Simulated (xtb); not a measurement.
xtb 6.7.1, GFN2-xTB: W(NMe)2(NH2)(Me) (C[N]=[W]([CH3])([NH2])=[N]C), 18 atoms. The geometry is a generated start, not checked to be a minimum at this level.

```json
{
 "run_flags": "--grad",
 "method": "GFN2-xTB",
 "--acc": "1 (default)",
 "--etemp (K)": "300 (default)",
 "basis_functions": "45",
 "valence_electrons": "44"
}
```

```xyz
18

W     -0.5995     0.0750     0.1456
N      0.1843    -1.4877     0.5139
C      1.0081    -2.6391     0.5251
H      1.1393    -3.0372    -0.4934
H      2.0026    -2.3983     0.9228
H      0.5774    -3.4358     1.1483
N      0.0840     1.0139    -1.2120
C      0.8488     1.4648    -2.3162
H      0.2615     2.1191    -2.9763
H      1.7190     2.0371    -1.9673
H      1.2195     0.6163    -2.9114
N     -2.5977    -0.0225     0.1182
H     -3.2134     0.5867    -0.4282
H     -3.1697    -0.7901     0.4800
C      0.0541     1.3004     1.8700
H      1.1348     1.4848     1.9083
H     -0.2178     0.8237     2.8261
H     -0.4353     2.2889     1.8468
```

Charge 0 and multiplicity 1 are set for this test and not shown to be the ground state.

One run each on 1 thread. Values of broydamp tried: 0.02, 0.05, 0.1, 0.2, 0.4 (default), 0.6, 0.8, 1.

Question: Predict the course of the SCC iterations along this series.

Answer: Fewest SCC iterations: 0.2 with 21. The count rises to 37 at 0.8. All converge to one solution.

| broydamp | SCC iterations | end |
|---|---|---|
| 0.02 | 34 | same solution |
| 0.05 | 28 | same solution |
| 0.1 | 23 | same solution |
| 0.2 | 21 | same solution |
| 0.4 (default) | 27 | same solution |
| 0.6 | 27 | same solution |
| 0.8 | 37 | same solution |
| 1 | 36 | same solution |
